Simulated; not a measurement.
Base system: Mg2Si (space group Fm-3m, No. 225; a = 6.3648 Å). Axes: x, y, z lie along the cube axes.

Structures relaxed with PBE, no spin-orbit coupling.

Base:

Simulated powder pattern, Co Kα, λ = 1.79026 Å (kinematic, ideal powder, no thermal factors, no anomalous dispersion; the 8 strongest lines at most, above 2 %, up to 2θ = 90°):

```tsv
2θ (°)	I/Imax (%)	hkl
28.20	37	(111)
32.67	11	(200)
46.88	100	(220)
55.61	15	(311)
68.46	16	(400)
75.62	6.2	(331)
77.94	3.4	(420)
87.10	34	(422)
```

After one change:

Simulated powder pattern, Co Kα, λ = 1.79026 Å (kinematic, ideal powder, no thermal factors, no anomalous dispersion; the 8 strongest lines at most, above 2 %, up to 2θ = 90°):

```
2θ (°)  I/Imax (%)
------  ----------
26.62           36
30.84           10
44.17          100
52.32           15
64.25           16
70.83          6.2
81.27           34
87.38          5.1
```

Q: Which change produced these results?
A. isotropic strain +5.79 %
B. uniaxial stress, 3 GPa compression along x
C. isotropic strain −1.36 %
D. biaxial strain +3.15 %, plane normal [001], relaxed out of plane

A: A, isotropic strain +5.79 %. Its volume per atom is 25.44 Å³ against 21.49 Å³, and its space group is Fm-3m (No. 225).

Beyond what the load breaks, stability against distortions was not tested. All final runs are without spin polarisation.
